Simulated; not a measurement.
We look at the energy of the reaction as written. Reaction: cell B + 14 C (graphite) → cell A. A negative value means that the right-hand side lies lower.

Cell A: a stack of composition C14H6Ni28Si30 on the in-plane vectors of Si (diamond, Fd-3m) (111), but not a cut of that crystal, 78 atoms, hexagonal cell of 6.64 Å (38.2 Å²), symmetry P3 within 0.02 Å, 26.9 Å thick under 16 Å of vacuum, so it may be strained; planes from bottom to top: H3 | Si3 × 10 | H3 | C14 | Ni7 × 4, its two faces unlike (dipole correction applied); a model cell; spin state with PBE: parallel moments, net moment 16.8 μB a cell, k-point mesh 6×6×1.
```
CELL_PARAMETERS angstrom
      6.63988     0.00000     0.00000
     -3.31994     5.75031     0.00000
      0.00000     0.00000    43.04857
ATOMIC_POSITIONS crystal
  H  0.00000 0.00000 0.18732
  Si 0.00000 0.00000 0.22226
  Si 0.33334 0.33334 0.24006
  Si 0.33334 0.33334 0.29458
  Si 0.33333 0.00001 0.31280
  Si 0.33332 0.00002 0.36732
  Si 0.00000 0.00000 0.38550
  Si 0.00000 0.00000 0.44003
  Si 0.33336 0.33341 0.45821
  Si 0.33344 0.33351 0.51274
  Si 0.33319 0.00011 0.53043
  H  0.33316 0.00057 0.56533
  H  0.33333 0.66667 0.18731
  Si 0.33333 0.66667 0.22226
  Si 0.66666 0.00000 0.24006
  Si 0.66666 0.99999 0.29458
  Si 0.66668 0.66667 0.31280
  Si 0.66669 0.66668 0.36732
  Si 0.33333 0.66667 0.38548
  Si 0.33333 0.66667 0.44000
  Si 0.66659 0.99995 0.45821
  Si 0.66649 0.99993 0.51274
  Si 0.66693 0.66681 0.53043
  H  0.66742 0.66684 0.56533
  H  0.66667 0.33333 0.18731
  Si 0.66667 0.33333 0.22226
  Si 0.00000 0.66666 0.24006
  Si 0.00001 0.66666 0.29458
  Si 0.99999 0.33332 0.31280
  Si 0.99998 0.33331 0.36732
  Si 0.66667 0.33333 0.38549
  Si 0.66667 0.33333 0.44002
  Si 0.00005 0.66664 0.45821
  Si 0.00007 0.66656 0.51274
  Si 0.99989 0.33307 0.53043
  H  0.99943 0.33258 0.56533
  C  0.00000 0.00000 0.62327
  C  0.19047 0.23802 0.62330
  C  0.14292 0.42853 0.62366
  C  0.33333 0.66667 0.62360
  C  0.28561 0.85708 0.62366
  C  0.47622 0.09525 0.62358
  C  0.42853 0.28571 0.62356
  C  0.61903 0.52378 0.62358
  C  0.57147 0.71439 0.62366
  C  0.76198 0.95245 0.62330
  C  0.71429 0.14282 0.62356
  C  0.90475 0.38097 0.62358
  C  0.85718 0.57147 0.62356
  C  0.04755 0.80953 0.62330
  Ni 0.00000 0.00000 0.67282
  Ni 0.19052 0.23813 0.71901
  Ni 0.23810 0.04761 0.76509
  Ni 0.00000 0.00000 0.81116
  Ni 0.14278 0.42864 0.67282
  Ni 0.33333 0.66667 0.71902
  Ni 0.38095 0.47618 0.76508
  Ni 0.14288 0.42858 0.81116
  Ni 0.28586 0.85722 0.67282
  Ni 0.47621 0.09527 0.71902
  Ni 0.52382 0.90477 0.76508
  Ni 0.28570 0.85712 0.81116
  Ni 0.42858 0.28565 0.67279
  Ni 0.61905 0.52379 0.71902
  Ni 0.66667 0.33333 0.76509
  Ni 0.42859 0.28572 0.81117
  Ni 0.57136 0.71414 0.67282
  Ni 0.76187 0.95239 0.71901
  Ni 0.80952 0.76190 0.76509
  Ni 0.57142 0.71430 0.81116
  Ni 0.71435 0.14293 0.67279
  Ni 0.90473 0.38095 0.71902
  Ni 0.95239 0.19048 0.76509
  Ni 0.71428 0.14287 0.81117
  Ni 0.85707 0.57142 0.67279
  Ni 0.04761 0.80948 0.71901
  Ni 0.09523 0.61905 0.76508
  Ni 0.85713 0.57141 0.81117
```

Cell B: a stack of composition Ni28Si30H6 built on Si (diamond, Fd-3m) (111), with 30 atoms on that crystal's sites, 64 atoms, hexagonal cell of 6.64 Å (38.2 Å²), symmetry P3 within 0.02 Å, 23.0 Å thick under 17 Å of vacuum, in-plane vectors held at the crystal's, which may strain the added film; planes from bottom to top: H3 | Si3 × 10 | H3 | Ni7 × 4, its two faces unlike (dipole correction applied); spin state with PBE: parallel moments, net moment 15.3 μB a cell, k-point mesh 6×6×1.
```xyz
64
Lattice="6.6399 0.0000 0.0000 -3.3199 5.7503 0.0000 0.0000 0.0000 40.2535" Properties=species:S:1:pos:R:3 pbc="T T T"
H      0.0000     0.0000     8.5319
Si     0.0000     0.0000    10.0360
Si     1.1077     1.9167    10.8019
Si     1.1083     1.9167    13.1485
Si    -1.1078     5.7480    13.9337
Si    -1.1085     5.7462    16.2805
Si     0.0000     0.0000    17.0710
Si     0.0000     0.0000    19.4218
Si     1.1183     1.9137    20.1906
Si     1.1744     1.9411    22.5509
Si    -1.1849     5.6994    23.3409
H     -0.3733     6.3484    24.8786
H      0.0000     3.8335     8.5325
Si     0.0000     3.8335    10.0365
Si     1.1062     5.7513    10.8019
Si     1.1059     5.7518    13.1485
Si     2.2119     3.8357    13.9337
Si     2.2107     3.8372    16.2805
Si     0.0000     3.8335    17.0739
Si     0.0000     3.8335    19.4259
Si     1.1035     5.7619    20.1906
Si     1.0517     5.7969    22.5509
Si     2.2083     3.9268    23.3409
H      2.3646     2.8994    24.8786
H      3.3199     1.9168     8.5285
Si     3.3199     1.9168    10.0325
Si     4.4260     3.8326    10.8019
Si     4.4257     3.8322    13.1485
Si     5.5358     1.9169    13.9337
Si     5.5377     1.9172    16.2805
Si     3.3199     1.9168    17.0450
Si     3.3199     1.9168    19.3857
Si     4.4181     3.8250    20.1906
Si     4.4137     3.7627    22.5509
Si     5.6165     1.8744    23.3409
H      4.6486     2.2528    24.8786
Ni     0.0000     0.0000    25.4607
Ni     0.4483     1.3630    27.5339
Ni     1.4240     0.2801    29.5223
Ni     0.0000     0.0000    31.5000
Ni    -0.4765     2.4782    25.5034
Ni     0.0000     3.8335    27.5087
Ni     0.9419     2.7352    29.5122
Ni    -0.4742     2.4649    31.4957
Ni    -0.9355     4.9239    25.5034
Ni     2.8650     0.5482    27.5483
Ni     0.4802     5.1984    29.5122
Ni    -0.9482     4.9285    31.4957
Ni     1.8185     1.5703    25.5440
Ni     2.3622     2.9951    27.5483
Ni     3.3199     1.9168    29.5288
Ni     1.8967     1.6447    31.5030
Ni     1.4120     4.0985    25.5034
Ni     1.9154     5.4571    27.5339
Ni     2.8505     4.3770    29.5223
Ni     1.4224     4.1072    31.4957
Ni     4.3708     0.7897    25.5440
Ni     4.7327     2.2071    27.5483
Ni     5.6853     1.0932    29.5223
Ni     4.2672     0.8203    31.5030
Ni     3.7706     3.3903    25.5440
Ni    -2.3637     4.6805    27.5339
Ni    -1.4221     3.5670    29.5122
Ni     3.7959     3.2853    31.5030
```

Reference: C (graphite, P6₃/mmc), 4 atoms in the cell, k-point mesh 18×18×6 on the run's own vectors. Conventional cell: a = 2.465 Å, b = 2.465 Å, c = 6.742 Å, α = 90.00°, β = 90.00°, γ = 120.00°.

All numbers come from an electronic-structure code, plane waves with PAW, the program's default PAW set, cutoff 420 eV. The structures are at rest with PBE+D3(BJ), within the held lattices; other levels are single points on them. Neutral cells; Fermi-Dirac smearing of at most 0.10 eV in the solids, energies taken to zero width. The lattices are those relaxed with PBE+D3(BJ) or held as stated, so at other levels the solids can be strained, which adds to the spread. Cells A and B are relaxed (cell A from a start prepared with the learned potential CHGNet, cell B without that step) on a coarser mesh till forces fall under 0.03 eV/Å, which some starts already meet. A dispersion term (D3(BJ), or D4 for r2SCAN) was computed beside these levels and is taken off wherever the name lacks it. Space groups of crystals are read within 0.01 Å. Static lattices, no vibrational contributions. No structure search was made; lower ones may exist. Spin states are those reached from the starting moments, not proven ground states. No correction for cell size. Cell A has symmetry P3 within 0.02 Å and got no random move, so less symmetric positions, which may lie lower, weren't tried. Cell B has symmetry P3 within 0.02 Å and got no random move, so less symmetric positions, which may lie lower, weren't tried.

Q: What is the computed value (PBE)?

A: 2.78 eV, for cell B + 14 C (graphite) → cell A.

Q: How does the value move with the functional?

A: 
```tsv
Level	value (eV)	less PBE
PBE+D3(BJ)	3.70	0.92
```

The levels shown span 0.92 eV, from PBE (2.78) to PBE+D3(BJ) (3.70).
